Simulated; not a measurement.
The parent structure is KNbO3 in the cubic perovskite structure (space group Pm-3m, No. 221; a = 3.986 Å). Axes: x, y, z lie along the cube axes.

All numbers come from plane-wave PAW DFT at the PBEsol level (unnamed code 420 eV), without spin-orbit coupling.

Base values:

The pressure comes out as 0.00 GPa, the band gap is 1.53 eV and the smallest direct gap comes out as 2.18 eV.

It is then changed as follows: the cell is compressed by 0.45 % along z with no lateral relaxation, atoms relaxed at fixed cell.

Problem. How does this affect the energy relative to the base?

Solution. The energy rises by 0.4 meV/atom.

Problem. Estimate the effect on the pressure.

Solution. The pressure (mean of the normal stresses, compression positive) goes from zero to 0.87 GPa.

Problem. Estimate the effect on the band gap.

Solution. The band gap is still 1.53 eV.

Problem. How does this affect the smallest direct gap?

Solution. The smallest direct gap remains 2.18 eV.

The cells carry an imposed strain or load. No phonon test of stability was made. Many cubic perovskites are stable only at high temperature; tilts and polar distortions were not tested. This is not the structure that KNbO3 has at room temperature and ambient pressure.
